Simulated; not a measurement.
zinc blende GaN, (111) cell, strained to SiC (GaN held in this type, which need not be the stable form; held in plane at the lattice of SiC): strain -3.71 and -3.71 % in plane, +1.62 % along the normal after relaxing.

```
CELL_PARAMETERS angstrom
      3.09703     0.00000     0.00000
     -1.54851     2.68210     0.00000
      0.00000     0.00000     8.00608
ATOMIC_POSITIONS crystal
  Ga 0.00000 0.00000 0.00284
  N  0.00000 0.00000 0.24716
  Ga 0.33333 0.66667 0.33617
  N  0.33333 0.66667 0.58050
  Ga 0.66667 0.33333 0.66950
  N  0.66667 0.33333 0.91383
```

Methods: PBE (plane waves to 420 eV, PAW); r2SCAN (plane waves to 500 eV, PAW); PBE with spin-orbit coupling (plane waves to 420 eV, PAW); HSE06 (plane waves to 420 eV, PAW); HSE06 with spin-orbit coupling (plane waves to 420 eV, PAW). Geometries and values that name no level are of the first. Values not marked SOC have no spin–orbit coupling; PBE gaps are too small against experiment. Its k-point mesh 12×12×4, Fermi–Dirac width 0.01 eV. HSE06 ran on meshes of its own (9×9×3, 6×6×2); its edges and gaps are taken over the mesh and over extra points off it, mostly where PBE has its edges.

All levels ran on one geometry.

```tsv
level	mesh	gap (eV)	valence edge over the mean potential (eV)	conduction edge (eV)
PBE	12×12×4	1.69	4.84	6.53
r2SCAN	12×12×4	2.11	4.56	6.67
HSE06	9×9×3	2.95	3.99	6.94
PBE+SOC	12×12×4	1.69	4.84	6.53
HSE06+SOC	6×6×2	2.95	4.00	6.95
```
